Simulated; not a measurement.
The reference is MoS₂ in the 3R-MoS2 type structure (space group R3m, No. 160; layered, stacked along the Cartesian z axis).

```
CELL_PARAMETERS angstrom
      1.57655     0.91022     5.99710
     -1.57655     0.91022     5.99710
      0.00000    -1.82045     5.99710
ATOMIC_POSITIONS crystal
  Mo 0.00002 0.00002 0.00002
  S  0.75355 0.75355 0.75355
  S  0.57974 0.57974 0.57974
```

Cartesian axes are those of the cell as printed.

All numbers come from PBE-D3(BJ) (PAW; 420 eV plane waves; scalar-relativistic without spin-orbit coupling).

Strains are applied to the cell and any free atomic positions relax; under biaxial strain the out-of-plane vector relaxes too.

One change was made to it. Results:

```csv
quantity,base,after
energy relative to the base (free energy F),0 meV/atom,+6.0 meV/atom
band gap,0.77 eV,0.74 eV
smallest direct gap,1.77 eV,1.73 eV
```

Problem. What was done to the base?
A) uniaxial strain ε_xx = +0.25 %
B) tensor shear ε_yz = +3.15 %
C) biaxial strain −1.86 %, plane normal [001], relaxed out of plane

Solution. B, tensor shear ε_yz = +3.15 %. For comparison, the energy relative to the base in the other runs: uniaxial strain ε_xx = +0.25 % gives +0.1 meV/atom; biaxial strain −1.86 %, plane normal [001], relaxed out of plane gives +11 meV/atom.

Semilocal Kohn–Sham gaps tend to fall short of experiment. Stability against distortions was not tested.
